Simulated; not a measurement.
**H on the 1x1 (0001) surface of TiB2 (cut with top plane Ti), one in a 2x2 cell, started at the site 'top Ti'**

Level of theory: PBE (plane waves to 420 eV, PAW).

Set-up: 41 atoms, 9.6 Å thick at the start under the adsorbate (thin: gaps and levels are the slab's own); mesh 5x5x1; 0.1 eV smearing; dipole correction on; 16 atoms held, the rest relaxed; held to the start's symmetry, so lower structures may exist; no spin, no spin-orbit, no U, no dispersion correction. At the end it is bonded to Ti. In PBE this state lies 1.44 eV over the lowest of the starts that converged ('over B at depth 1.5 Å').

* **adsorption energy against ½ H2(g)**: 0.23 eV
* **work function of the top face**: 4.76 eV
* **change of the work function**: 0.11 eV
* **change of the step from the bottom to the top vacuum level, against the clean slab**: 0.11 eV
* **energy released by relaxation**: 0.079 eV
* **height of the binding atom over the mean of the host atoms within 0.3 Å of the top one**: 1.784 Å
* **nearest host atoms of the binding atom**: Ti at 1.82 Å, Ti at 3.51 Å, Ti at 3.51 Å
* **largest move of a host atom**: 0.03 Å
* **cost**: roughly 6 core-minutes

A negative adsorption energy means that the adsorbate is more stable on the surface than in its reference.
